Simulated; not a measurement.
ZnSiP2: response to strain

The parent structure is ZnSiP$_{2}$ in the chalcopyrite structure (space group I-42d, No. 122; a = 5.3064 Å, c = 10.3798 Å).

Strains are applied to the cell and any free atomic positions relax.

Calculations: LDA/PAW, scalar-relativistic without spin-orbit coupling.

Notes on the quantities. pressure: mean of the normal stresses, compression positive; energy relative to the base: free energy F.

```csv
variant,pressure,volume per atom,band gap,electron mass,energy relative to the base
base,0.00 GPa,18.27 Å³,1.11 eV,"1.5 mₑ along c, 0.24 mₑ across (at Γ)",0 meV/atom
isotropic strain +0.75 %,-2.09 GPa,18.68 Å³,1.17 eV,"1.5 mₑ along c, 0.25 mₑ across (at Γ)",+2.8 meV/atom
isotropic strain +1.50 %,-3.96 GPa,19.10 Å³,1.22 eV,"1.6 mₑ along c, 0.25 mₑ across (at Γ)",+11 meV/atom
isotropic strain +2.25 %,-5.64 GPa,19.53 Å³,1.26 eV,"1.6 mₑ along c, 0.25 mₑ across (at Γ)",+24 meV/atom
isotropic strain +3.00 %,-7.13 GPa,19.96 Å³,1.31 eV,"1.7 mₑ along c, 0.26 mₑ across (at Γ)",+41 meV/atom
```

Masses are band curvatures over ±0.01 Å⁻¹ around the edge. Stability against distortions was not tested.
